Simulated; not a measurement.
Base system: Ag in the fcc (Cu type) structure (space group Fm-3m, No. 225; a = 4.104 Å; relaxed with 0.1 eV smearing).

Structures relaxed with r2SCAN (plane waves to 500 eV, PAW, scalar-relativistic without spin-orbit coupling).

Base:

Simulated powder pattern, Co Kα, λ = 1.79026 Å (kinematic, ideal powder, no thermal factors, no anomalous dispersion; the 14 strongest lines at most, above 2 %, up to 2θ = 90°):

```tsv
2θ (°)	I/Imax (%)	hkl
44.39	100	(111)
51.72	48	(200)
76.18	30	(220)
```

The change: an isotropic linear strain of +2.50 %, atoms relaxed at fixed cell.

Problem. Predict the new powder pattern.

Solution. 
Simulated powder pattern, Co Kα, λ = 1.79026 Å (kinematic, ideal powder, no thermal factors, no anomalous dispersion; the 14 strongest lines at most, above 2 %, up to 2θ = 90°):

```csv
2θ (°),I/Imax (%),hkl
43.25,100,(111)
50.37,48,(200)
74.00,30,(220)
89.77,38,(311)
```

The indices refer to the base's conventional cell; one index is shown for lines that coincide.

Stability against distortions was not tested.

The program is a quantum-chemistry and plane-wave code.
